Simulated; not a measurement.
What one layer a cell, next layer not shifted, start P-6m2 does to MoTe2

Start from MoTe$_{2}$ in the 2H-MoS2 type structure (space group P6_3/mmc, No. 194; a = 3.4967 Å, c = 13.6973 Å; layered, stacked along the Cartesian z axis).

The change: the layers are restacked (one layer a cell, next layer not shifted, start P-6m2; a/√3 is a third of the long diagonal of a hexagonal layer's cell, and shifts in brackets are in units of the in-plane vectors) and relaxed.

Method: PBE-D3(BJ), PAW, 420 eV (scalar-relativistic without spin-orbit coupling), earlier PAW set. Γ-centred 11×11×5 mesh, Fermi–Dirac width 0.05 eV, for the changed cell.

| quantity | base | changed | shift |
|---|---|---|---|
| volume per atom | 24.17 Å³ | 26.90 Å³ | +2.73 Å³ |
| density | 8.04 g/cm³ | 7.23 g/cm³ | -0.81 g/cm³ |
| shortest interatomic distance | 2.716 Å | 2.717 Å | +0.001 Å |
| energy relative to the base (σ→0) | 0 meV/atom | +54 meV/atom | +54 meV/atom |
| band gap | 0.60 eV | 0.88 eV | +0.274 eV |
| gap character (in this cell's own zone, which can be folded) | – | indirect, H → K–Γ (44 % along) | – |

Final structure:

```xyz
3
Lattice="3.4955 0.0000 0.0000 -1.7478 3.0272 0.0000 0.0000 0.0000 7.6262" Properties=species:S:1:pos:R:3 pbc="T T T"
Te     0.0000     2.0181     1.9944
Mo     1.7478     1.0091     3.8131
Te     0.0000     2.0181     5.6318
```

Cost of the whole job for the changed cell (relaxation, final SCF and bands): around 2.6 core-minutes (rough).

With Te present, leaving out spin-orbit coupling can change the band edges. Whether these cells are dynamically stable was not tested. The D3 term's C6 switches between coordination references near this geometry, which can add small steps to energies. k-point labels follow each cell's own Brillouin zone.
